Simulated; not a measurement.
Starting structure for a constructed model of the (100) surface of rock-salt TiC, a layer of W, one atom over each Ti (bottom of the slab: a bare face, its two planes held).

```
CELL_PARAMETERS angstrom
      3.06391     0.00000     0.00000
      0.00000     3.06391     0.00000
      0.00000     0.00000    30.50000
ATOMIC_POSITIONS crystal
  C  0.00000 0.00000 0.26766
  Ti 0.50000 0.50000 0.26766
  C  0.50000 0.50000 0.33870
  Ti 0.00000 0.00000 0.33870
  C  0.00000 0.00000 0.40973
  Ti 0.50000 0.50000 0.40973
  C  0.50000 0.50000 0.48076
  Ti 0.00000 0.00000 0.48076
  C  0.00000 0.00000 0.55180
  Ti 0.50000 0.50000 0.55180
  C  0.50000 0.50000 0.62283
  Ti 0.00000 0.00000 0.62283
  W  0.00000 0.00000 0.73234
```

Calculation: PBE (plane waves to 420 eV, PAW).

Model: 13-atom slab, 14.2 Å thick at the start with caps and adatoms, 12x12x1 mesh, Fermi-Dirac 0.1 eV, dipole correction, 4 atoms held, the rest relaxed; symmetry of the start imposed; no spin, no spin-orbit, no U. Held atoms (counted from 1): 1, 2, 3, 4.

Q: Which atoms move most when this structure relaxes, how far, and what energy is gained?

A: the energy falls by 2.17 eV; the top-layer C breaks its bonds to Ti, rises through the W layer and ends nearly level with the W atoms, bonded to them. In PBE it lies 1.44 eV a 1x1 cell over the lowest computed structure of the same composition (a layer of W, one atom over each C). Moves over a fifth of the largest (Å, atoms counted from 1):

| atom | Δx | Δy | Δz |
|---|---|---|---|
| C11 | 0.00 | 0.00 | 2.78 |
| W13 | 0.00 | 0.00 | -0.70 |

Path of the relaxation:

```json
[
 {"step": "1", "E − E_final (eV)": "2.168", "largest force component (eV/Å)": "0.551"},
 {"step": "4", "E − E_final (eV)": "1.707", "largest force component (eV/Å)": "0.596"},
 {"step": "7", "E − E_final (eV)": "1.525", "largest force component (eV/Å)": "0.226"},
 {"step": "10", "E − E_final (eV)": "1.374", "largest force component (eV/Å)": "0.700"},
 {"step": "12", "E − E_final (eV)": "1.074", "largest force component (eV/Å)": "0.788"},
 {"step": "15", "E − E_final (eV)": "0.634", "largest force component (eV/Å)": "0.758"},
 {"step": "18", "E − E_final (eV)": "0.130", "largest force component (eV/Å)": "0.639"},
 {"step": "21", "E − E_final (eV)": "0.000", "largest force component (eV/Å)": "0.006"}
]
```
